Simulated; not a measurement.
Defect: Al vacancy in zinc-blende AlSb, charge state -3. Calculation: PBE, PAW (plane waves to 420 eV).

Settings: 64 host sites, the relaxed PBE lattice, one k-point at (0.250, 0.250, 0.250), smearing 0.01 eV, spin-restricted, no image-charge correction. Static, classical nuclei. Spin-orbit coupling is left out. The charge state is imposed; whether it is stable for some Fermi level was not computed. Forms of the defect that were not tried may lie lower.

Barriers: single points on a 2×2×2 k-point mesh shifted by half a step at the bands' geometries.

The step: a nearby Al atom hops onto the vacant site. Atoms about the jump, Cartesian Å from the middle of the jump, before and after:

```json
[
 {"atom": "Al1", "x0": "0.00", "y0": "-1.50", "z0": "1.50", "x1": "0.00", "y1": "1.50", "z1": "-1.50"},
 {"atom": "Sb2", "x0": "1.28", "y0": "0.13", "z0": "-0.18", "x1": "1.29", "y1": "-0.18", "z1": "0.12"},
 {"atom": "Sb3", "x0": "-1.52", "y0": "2.93", "z0": "-0.18", "x1": "-1.64", "y1": "3.08", "z1": "0.01"},
 {"atom": "Sb4", "x0": "-1.41", "y0": "0.24", "z0": "-2.88", "x1": "-1.64", "y1": "0.00", "z1": "-3.08"},
 {"atom": "Sb5", "x0": "-1.64", "y0": "-3.08", "z0": "0.00", "x1": "-1.41", "y1": "-2.88", "z1": "0.24"},
 {"atom": "Sb6", "x0": "-1.64", "y0": "0.01", "z0": "3.08", "x1": "-1.52", "y1": "-0.18", "z1": "2.93"},
 {"atom": "Al7", "x0": "-3.10", "y0": "-1.45", "z0": "-1.64", "x1": "-3.09", "y1": "-1.64", "z1": "-1.45"},
 {"atom": "Al8", "x0": "-3.14", "y0": "1.64", "z0": "1.50", "x1": "-3.14", "y1": "1.50", "z1": "1.65"}
]
```

### Question
Give the saddle-point geometry and the barrier.

### Answer

```csv
atom,x,y,z
Al1,-0.74,0.42,-0.42
Sb2,1.85,0.42,-0.44
Sb3,-1.72,2.96,0.13
Sb4,-1.64,-0.05,-3.00
Sb5,-1.45,-2.86,0.11
Sb6,-1.53,-0.07,2.88
Al7,-3.22,-1.71,-1.56
Al8,-3.32,1.55,1.75
```
It lies 1.52 eV above the start and 1.52 eV above the end. The saddle point's order was not checked.
